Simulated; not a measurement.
## Pressure series in KNbO3

The reference is KNbO3 in the cubic perovskite structure (space group Pm-3m, No. 221).

```
CELL_PARAMETERS angstrom
      3.99620     0.00000     0.00000
      0.00000     3.99620     0.00000
      0.00000     0.00000     3.99620
ATOMIC_POSITIONS crystal
  K  0.00000 0.00000 0.00000
  Nb 0.50000 0.50000 0.50000
  O  0.00000 0.50000 0.50000
  O  0.50000 0.50000 0.00000
  O  0.50000 0.00000 0.50000
```

Cell and atoms are relaxed at each pressure.

Method: DFT with r2SCAN, PAW potentials and a 500 eV plane-wave cutoff, without spin-orbit coupling.

```
pressure (GPa)  volume per atom (Å³/atom)
--------------  -------------------------
-2                                 12.899
-1                                 12.830
0                                  12.764
0.9                                12.706
2.1                                12.631
4.5                                     ?
9                                  12.239
15                                 11.944
30                                 11.340
```

**Question.** Fit the third-order Birch–Murnaghan form P(V) = (3B₀/2)[(V₀/V)^(7/3) − (V₀/V)^(5/3)]·[1 + (3/4)(B₀′ − 4)((V₀/V)^(2/3) − 1)] (squares taken in P) to the rows shown and predict the withheld row.

**Answer.** Least squares on the printed values gives V₀ = 12.764 Å³/atom, B₀ = 195 GPa, B₀′ = 4.4; this predicts 12.487 Å³/atom, and the run gives 12.487 Å³/atom, in agreement.

Load acts through the strain it causes; cell and atoms are relaxed under it. Stability against distortions was not tested. Competing high-pressure phases were not computed. Many cubic perovskites are stable only at high temperature; tilts and polar distortions were not tested. This is not the structure that KNbO3 has at room temperature and ambient pressure.
